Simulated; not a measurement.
**A computed series for SrO: response to strain**

Take SrO in the rock salt structure (space group Fm-3m, No. 225; a = 5.195 Å) as the base. Axes: x, y, z lie along the cube axes.

Strains are applied to the cell and any free atomic positions relax; under biaxial strain the out-of-plane vector relaxes too.

Calculations: PBE, no spin-orbit coupling.

```tsv
biaxial strain, plane normal [001], relaxed out of plane (%)	out-of-plane strain (%)
0	0.00
0.5	-0.28
1	?
1.5	-0.84
2	-1.10
2.5	-1.36
3	-1.62
```

Question: Fit ε⊥ = −νε + γε² (strains in %) to the rows shown and predict the withheld row.

Answer: Least squares on the printed values gives ν = 0.57 (the biaxial Poisson response) and γ = 0.011 (largest residual 0.01 %); this predicts -0.56 %, and the run gives -0.56 %, in agreement.

Whether these cells are dynamically stable was not tested.
